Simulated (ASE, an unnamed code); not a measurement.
One thermal frame of ZrB2 (AlB2 type), cell Zr36B72, started from the crystal [in the CHGNet run: it stayed crystalline; mean temperature 298 K (target 300 K); density 5.98 g/cm³], 300 K, computed in the unnamed code (plane waves, PAW) at two levels on the same positions and k-sampling (one point, (1/4, 1/4, 1/4)); no spin polarisation or spin-orbit coupling.

The frame comes from MD with CHGNet (ASE). The base level is PBE (cutoff 420 eV), whose static pressure on this k-sampling is -1.4 GPa. On the run's last frame a denser k-mesh moved the forces by 0.057 eV/Å rms, the static pressure by 0.01 GPa and the free energy by 1 meV/atom, which is about how far such values are converged. CHGNet's forces on these frames are only 0.53 times the DFT ones, so the atoms are displaced more than DFT's own dynamics would at this temperature. That check is the base level's. Differences between levels on one k-sampling err less than the absolute values. Cutoffs of the other levels: 500 eV for r2SCAN, the files' default (420 eV for most) otherwise. Volume per atom 10.44 Å³.

```tsv
level	static pressure less the base's (GPa)	rms force change from the base (eV/Å)	cost
PBE	0	0	(base)
r2SCAN	0.0	0.02	very roughly 4 core-minutes
```

The unnamed code is an electronic-structure program.
